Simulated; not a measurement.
**SiC under a change: tensor shear ε_xz = +1.20 %**

The reference is SiC (space group P6_3mc, No. 186; a = 3.0941 Å, c = 10.1293 Å). Axes: x lies along a and z along c of the hexagonal cell.

The change: tensor shear ε_xz = +1.20 % (engineering shear γ = 0.0240); the atoms relax in the strained cell.

All numbers come from PBE/PAW, spin-orbit coupling left out. Settings: 12×12×4 k-points, 0.05 eV Fermi–Dirac smearing.

* **Volume per atom**: 10.50 Å³ (base 10.50 Å³)
* **Shortest interatomic distance**: 1.887 Å (base 1.893 Å)
* **Energy relative to the base (free energy F)**: +3.0 meV/atom
* **Pressure (mean of the normal stresses, compression positive)**: 0.02 GPa (base 0.00 GPa)
* **Band gap**: 2.13 eV (base 2.22 eV)
* **Gap character**: indirect, Γ → V₂
* **Smallest direct gap**: 3.31 eV (base 3.34 eV)
* **Valence-band top at Γ (three highest levels, from the VBM)**: 0.00, -0.07, -0.19 eV (base 0.00, 0.00, -0.05 eV)
* **Valley order (the lowest conduction-band minima on the path, energy above the VBM, named in the base's zone)**: M (1/2, 1/2, 0) 2.13 eV; M (0, 1/2, 0) 2.16 eV; L (1/2, 1/2, 1/2) 2.53 eV
* **Stress (xx, yy, zz, yz, xz, xy; compression positive)**: (-0.06, 0.04, 0.08, 0.00, -3.77, 0.00) GPa

Stability against distortions was not tested. Labels are those of the standard path for the cell's own space group.
